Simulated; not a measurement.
**Carrier doping in ZrO2**

Consider ZrO₂ (space group P4_2/nmc, No. 137; a = 3.584 Å, c = 5.177 Å).

Carriers are added at fixed cell with a uniform background, and the atoms are relaxed without spin polarisation. At 2.0×10^22 cm⁻³, with electrons as with holes, the oxygen atoms move to the symmetric height and the structure becomes I4/mmm (No. 139), so those two gaps belong to another structure than the rest; the Fermi–Dirac width is that of 300 K.

All numbers come from an electronic-structure code, PBEsol, PAW, cutoff 420 eV, no spin-orbit coupling.

Notes on the quantities. Fermi level from band edge: Fermi level relative to the doped band's edge (positive inside the band; to 0.05 eV).

| variant | gap between the host's bands | Fermi level from band edge | gap character |
|---|---|---|---|
| undoped | 4.00 eV | – | indirect, M–Γ (56 % along) → Γ |
| electrons 2.0×10^21 cm⁻³ | 4.05 eV | +0.40 eV | indirect, M–Γ (56 % along) → Γ |
| electrons 3.0×10^21 cm⁻³ | 4.07 eV | +0.45 eV | indirect, M–Γ (56 % along) → Γ |
| electrons 5.0×10^21 cm⁻³ | 4.11 eV | +0.50 eV | indirect, M–Γ (56 % along) → Γ |
| electrons 2.0×10^22 cm⁻³ | 3.39 eV | +0.65 eV | – |
| holes 2.0×10^21 cm⁻³ | 4.07 eV | +0.05 eV | indirect, M–Γ (56 % along) → Γ |
| holes 3.0×10^21 cm⁻³ | 4.10 eV | +0.05 eV | indirect, A → Γ |
| holes 5.0×10^21 cm⁻³ | 4.09 eV | +0.15 eV | indirect, A → Γ |
| holes 2.0×10^22 cm⁻³ | 3.83 eV | +0.60 eV | indirect, M → Γ |

Carriers are added with a uniform compensating background; total energy and stress of such cells depend on the potential's zero and are not compared; many-body gap narrowing is missing at this level. Stability against distortions was not tested. This is not the structure that ZrO2 has at room temperature and ambient pressure. k-point labels follow each cell's own Brillouin zone.
